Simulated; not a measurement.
**TiNi in the CsCl type structure (space group Pm-3m, No. 221; non-magnetic; a cell from a computed database, its experimental status unchecked)**

```
CELL_PARAMETERS angstrom
      2.97051     0.00000     0.00000
      0.00000     2.97051     0.00000
      0.00000     0.00000     2.97051
ATOMIC_POSITIONS crystal
  Ti 0.50000 0.50000 0.50000
  Ni 0.00000 0.00000 0.00000
```

Level of theory: PBEsol, scalar-relativistic without spin-orbit coupling. Settings: 16×16×16 k-points, 0.05 eV Fermi–Dirac smearing.

- Volume per atom = 13.11 Å³
- Density = 6.75 g/cm³
- Band gap = zero
- Total energy = -4139.803 eV/atom (σ→0; compares only within this code and set-up)

Whether these cells are dynamically stable was not tested. Starting moments died away, wholly or in part, for the base; another magnetic solution may exist. The final runs are not spin-polarised.
